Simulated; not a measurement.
Consider Sr3BiN in the anti-perovskite structure (space group Pm-3m, No. 221; a = 5.250 Å; a cell from a computed database, its experimental status unchecked). Axes: x, y, z lie along the cube axes.

Computed with an electronic-structure code, PBE, PAW, cutoff 420 eV, no spin-orbit coupling, earlier PAW set.

One thing is altered: the cell is scaled by 0.9765 in all directions; the atoms relax in the strained cell.

Q: Predict the stress tensor and what it implies for the stiffness.

A: Stress of the strained cell less that of the base (GPa, compression positive):
```
   3.59    0.00    0.00
   0.00    3.59    0.00
   0.00    0.00    3.59
```

Then B = −ΔP/(ΔV/V₀) with ΔV/V₀ = -0.0689 gives secant stiffness values (nonlinear terms included at this strain): B ≈ 52 GPa.

As a check, the harmonic strain energy −½ V₀ Δσ:ε is 23 meV/atom; the computed energy rise is 21 meV/atom.

Whether these cells are dynamically stable was not tested.
